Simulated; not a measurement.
Levels about the gap of amorphous hafnia (Hf18O36) (54 atoms in a cell of 686 Å³, 9.17 g/cm³; zone centre alone, so wide bands show as single levels with stretches between that a denser mesh fills), at the geometry that PBE relaxed, where it gives 0.0 GPa on a denser mesh. The participation number counts the atoms over which a state spreads; weights are charges in smoothed Voronoi cells. The levels come from a single point, so bond lengths are those of that geometry. Method of the levels: PBE, scalar-relativistic without spin-orbit coupling. Sampling: the zone centre alone; Fermi-Dirac width 0.02 eV; no spin polarisation. At PBE the levels at the filled edge of the gap are localised (band-tail or defect states).

It comes from a melt-quench run on a machine-learned potential (CHGNet), relaxed afterwards by DFT. O atoms were pushed apart under 1.9 Å during the dynamics, to hinder bonds among them. The hot cell started wider than the set density and was brought back towards it in steps. It is the lowest in DFT energy of 2 quenches. It is a model cell: composition and starting density were chosen by hand, and all elements were melted together. No dispersion term was used. A short ab initio anneal came between quench and relaxation. Its density started from a set value of 8.64 and ended at 9.17 g/cm³. Cooling (nominally 480 K/ps over its main leg) ran many orders faster than in experiment, which tends to leave more defects and strain. One small periodic cell is one sample of the glass; other quenches scatter about these values. The volume was free in the relaxation, at fixed shape. Stress components on the final sampling reach 2.2 GPa. On a 2×2×2 Γ-centred mesh force components of up to 0.20 eV/Å stay, since the relaxation ran on the zone centre alone.

```
E - E(highest filled), eV  filling  participation number        largest on  weight O  weight Hf
-------------------------  -------  --------------------  ----------------  --------  ---------
-0.41                       filled                  22.7   O, 3 neighbours      0.94       0.06
-0.33                       filled                   5.6   O, 3 neighbours      0.95       0.05
-0.30                       filled                  10.1   O, 2 neighbours      0.94       0.06
-0.28                       filled                   6.8   O, 3 neighbours      0.94       0.06
-0.18                       filled                   8.9   O, 3 neighbours      0.96       0.04
-0.14                       filled                  12.9   O, 3 neighbours      0.95       0.05
0.00                        filled                   4.7   O, 2 neighbours      0.95       0.05
3.79                         empty                  20.7  Hf, 6 neighbours      0.43       0.57
3.95                         empty                  20.6  Hf, 6 neighbours      0.44       0.56
4.11                         empty                  20.5  Hf, 6 neighbours      0.39       0.61
4.19                         empty                  14.5  Hf, 6 neighbours      0.40       0.60
4.28                         empty                  28.1  Hf, 6 neighbours      0.42       0.58
4.31                         empty                  27.7  Hf, 6 neighbours      0.39       0.61
4.41                         empty                  26.2  Hf, 6 neighbours      0.36       0.64
```

Most localised among these is the filled level at +0.00 eV, on a O atom, which has 2 neighbours (Hf 1.97 Å, Hf 2.02 Å).
